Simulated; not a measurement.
Base system: Pb in the fcc (Cu type) structure (space group Fm-3m, No. 225; a = 5.040 Å; relaxed with 0.1 eV smearing). Axes: x, y, z lie along the cube axes.

Calculations: PBE/PAW, spin-orbit coupling left out.

The change: tensor shear ε_xy = +1.43 % (engineering shear γ = 0.0286); the atoms relax in the strained cell.

Problem. Predict the stress tensor and what it implies for the stiffness.

Solution. Stress of the strained cell less that of the base (GPa, compression positive):
```
    0.0    -0.5     0.0
   -0.5     0.0     0.0
    0.0     0.0     0.0
```

Then −Δσ/γ with γ = 2ε = 0.0286 gives secant stiffness values (nonlinear terms included at this strain): C66 ≈ 16 GPa.

Whether these cells are dynamically stable was not tested.
